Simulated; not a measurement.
```
CELL_PARAMETERS angstrom
      0.00852     4.41867     4.41620
      4.42473     0.00000     4.42473
      4.41620     4.41867     0.00852
ATOMIC_POSITIONS crystal
  Hf 0.00000 0.00000 0.00000
  Hf 0.00000 0.00000 0.50000
  Hf 0.00000 0.50000 0.00000
  Ti 0.00000 0.50000 0.50000
  Ti 0.50000 0.00000 0.00000
  Ti 0.50000 0.00000 0.50000
  Hf 0.50000 0.50000 0.00000
  Ti 0.50000 0.50000 0.50000
  N  0.25300 0.24700 0.25300
  N  0.25636 0.25000 0.74364
  N  0.25300 0.74700 0.25300
  N  0.25575 0.75000 0.74425
  N  0.74425 0.25000 0.25575
  N  0.74700 0.25300 0.74700
  N  0.74364 0.75000 0.25636
  N  0.74700 0.75300 0.74700
```

Calculation: PBE (plane waves to 420 eV, PAW). No spin–orbit coupling; the runs are not spin-polarised. Its k-point mesh 5×5×5, Fermi–Dirac width 0.05 eV.

Question: Give the composition and order of this alloy cell, and its volume and bond lengths.

Answer: A 16-atom cell of (Ti,Hf)N started in the rock salt structure, site fractions Ti 0.500, Hf 0.500, short-range order -0.17 among the nearest mixed sites of the first mixed sublattice (0 is random, a negative value favours unlike neighbours), space group Imma at the end, an ordered arrangement that its symmetry holds.
volume per atom: 10.77 Å³
Hf–N bonds (within 1.22 times the sum of covalent radii): 2.222 Å on average, from 2.208 to 2.236 (24)
N–Ti bonds (within 1.22 times the sum of covalent radii): 2.195 Å on average, from 2.180 to 2.210 (24)
